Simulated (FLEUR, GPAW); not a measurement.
A GPAW input for a self-consistent single point of a (001) slab of Pb (cut from a parent of space group no. 194; 4 atoms in the cell) (DFT PBE, plane waves, GPAW PAW datasets PBE (gpaw-data 1.0.1)):

```python
from ase import Atoms
from ase.units import GPa
from gpaw import GPAW

atoms = Atoms(['Pb', 'Pb', 'Pb', 'Pb'],
              cell=[[3.524370, 0.000000, 0.000000],
                    [-1.762185, 3.052194, 0.000000],
                    [0.000000, 0.000000, 22.621500]],
              scaled_positions=[[0.000000, 0.000000, 0.690560],
                                [0.000000, 0.000000, 0.436483],
                                [0.333333, 0.666667, 0.309440],
                                [0.666667, 0.333333, 0.563521]],
              pbc=True)

calc = GPAW(mode={'name': 'pw', 'ecut': 550},
            xc='PBE',
            kpts=(11, 11, 1),
            occupations={'name': 'fermi-dirac', 'width': 0.136},
            nbands=-8,
            convergence={'density': 1e-05},
            symmetry={'symmorphic': False, 'tolerance': 0.0005},
            maxiter=120)

atoms.calc = calc

energy = atoms.get_potential_energy()
print('Energy (eV):', round(energy, 6))
forces = atoms.get_forces()
print('Forces (eV/Ang):')
print(forces.round(5))
stress = atoms.get_stress()
print('Stress (GPa, Voigt):', (stress / GPa).round(4))
```

Problem. Translate this input to FLEUR.

Solution. One input that does it (others would too):

Input of the input generator:

```
Pb
&input film=f /
6.6600941139 -0.0000000121 0.0000000000
-3.3300470465 5.7678107002 0.0000000000
0.0000000000 0.0000000000 42.7484395282
1.0
1.0 1.0 1.0

4
82 0.0000000000 0.0000000000 0.6905600000
82 0.0000000000 0.0000000000 0.4364830000
82 0.3333333333 0.6666666667 0.3094400000
82 0.6666666667 0.3333333333 0.5635210000

&comp jspins=1 /
&kpt div1=11 div2=11 div3=1 /
&end /
```

```xml
<?xml version="1.0" encoding="UTF-8" standalone="no"?>
<fleurInput fleurInputVersion="0.39">
   <comment>
      Pb                                                                                                  
   </comment>
   <calculationSetup>
      <cutoffs Kmax="3.8" Gmax="13.3" GmaxXC="13.3" numbands="0"/>
      <scfLoop itmax="80" minDistance="0.00001" maxIterBroyd="99" imix="Anderson" alpha="0.05" precondParam="0.0" spinf="2.0"/>
      <coreElectrons ctail="T" frcor="F" kcrel="0" coretail_lmax="0"/>
      <xcFunctional name="pbe" relativisticCorrections="F"/>
      <magnetism jspins="1"/>
      <soc l_soc="F" theta="0.0" phi="0.0" spav="F"/>
      <expertModes spex="0" secvar="F"/>
      <geometryOptimization l_f="T" forcealpha="1.0" forcemix="BFGS" epsdisp="0.00001" epsforce="0.00001"/>
      <ldaU l_linMix="F" mixParam="0.05" spinf="1.0"/>
   </calculationSetup>
   <cell>
      <bzIntegration valenceElectrons="56.0" mode="hist" fermiSmearingEnergy="0.00499791">
         <kPointListSelection listName="default-1"/>
         <!-- k-points included here -->
         <xi:include xmlns:xi="http://www.w3.org/2001/XInclude" href="kpts.xml"> </xi:include>
      </bzIntegration>
      <!-- symmetry operations included here -->
      <xi:include xmlns:xi="http://www.w3.org/2001/XInclude" href="sym.xml"> </xi:include>
      <bulkLattice scale="1.0">
         <bravaisMatrix>
            <row-1>    6.6600941138999996    -0.0000000121000000     0.0000000000000000</row-1>
            <row-2>   -3.3300470464999998     5.7678107002000001     0.0000000000000000</row-2>
            <row-3>    0.0000000000000000     0.0000000000000000    42.7484395282000023</row-3>
         </bravaisMatrix>
      </bulkLattice>
   </cell>
   <atomSpecies>
      <species name="Lead (Pb)" element="Pb" atomicNumber="82">
         <mtSphere radius="2.68" gridPoints="925" logIncrement="0.015"/>
         <atomicCutoffs lmax="10" lnonsphr="8"/>
         <electronConfig flipSpins="F">
            <coreConfig>(1s1/2) (2s1/2) (2p1/2) (2p3/2) (3s1/2) (3p1/2) (3p3/2) (4s1/2) (3d3/2) (3d5/2) (4p1/2) (4p3/2) (5s1/2) (4d3/2) (4d5/2) (4f5/2) (4f7/2) (5p1/2) (5p3/2)</coreConfig>
            <valenceConfig>(6s1/2) (5d3/2) (5d5/2) (6p1/2) (6p3/2)</valenceConfig>
            <stateOccupation state="(6p1/2)" spinUp="0.3333333333333" spinDown="0.3333333333333"/>
            <stateOccupation state="(6p3/2)" spinUp="0.6666666666667" spinDown="0.6666666666667"/>
         </electronConfig>
         <energyParameters s="6" p="6" d="6" f="5"/>
         <lo type="SCLO" l="2" n="5" eDeriv="0"/>
      </species>
   </atomSpecies>
   <atomGroups>
      <atomGroup species="Lead (Pb)">
         <relPos label="                   1">.0000000000 .0000000000 -.3094400000</relPos>
         <force calculate="T" relaxXYZ="TTT"/>
      </atomGroup>
      <atomGroup species="Lead (Pb)">
         <relPos label="                   2">.0000000000 .0000000000 .4364830000</relPos>
         <force calculate="T" relaxXYZ="TTT"/>
      </atomGroup>
      <atomGroup species="Lead (Pb)">
         <relPos label="                   3">1.000/3.000 -1.000/3.000 .3094400000</relPos>
         <force calculate="T" relaxXYZ="TTT"/>
      </atomGroup>
      <atomGroup species="Lead (Pb)">
         <relPos label="                   4">-1.000/3.000 1.000/3.000 -.4364790000</relPos>
         <force calculate="T" relaxXYZ="TTT"/>
      </atomGroup>
   </atomGroups>
   <output dos="F" band="F" slice="F">
      <checks vchk="F" cdinf="F"/>
      <bandDOS minEnergy="-.5*Htr" maxEnergy="0.5*Htr" sigma="0.015" storeEVData="T"/>
      <vacuumDOS vacdos="F" integ="F" star="F" nstars="0" locx1="0.0" locy1="0.0" locx2="0.0" locy2="0.0" nstm="0" tworkf="0.0"/>
      <unfoldingBand unfoldBand="F" supercellX="1" supercellY="1" supercellZ="1"/>
      <plotting iplot="0" polar="F">
         <plot TwoD="T" vec1="  1.0  0.0  0.0" vec2="  0.0  1.0  0.0" vec3="  0.0  0.0  1.0" zero="  0.0  0.0  0.0" file="plot"/>
      </plotting>
      <chargeDensitySlicing numkpt="0" minEigenval="0.0" maxEigenval="0.0" nnne="0" pallst="F"/>
      <specialOutput eonly="F"/>
      <magneticCircularDichroism mcd="F" energyLo="-10.0" energyUp="0.0"/>
   </output>
  <!-- We include the file relax.xml here to enable relaxations (see documentation) -->
  <xi:include xmlns:xi="http://www.w3.org/2001/XInclude" href="relax.xml"> <xi:fallback/> </xi:include>
</fleurInput>
```

Basis, cutoffs, solver keys and any potentials are the target program's own. This input uses DFT, PBE, all-electron FLAPW (FLEUR), scalar-relativistic valence.

The starting cell comes from a database of computed structures (which also holds hypothetical and non-ambient phases and stackings), without a prior relaxation at this level. The slab is cut from that crystal, and its faces are unrelaxed.
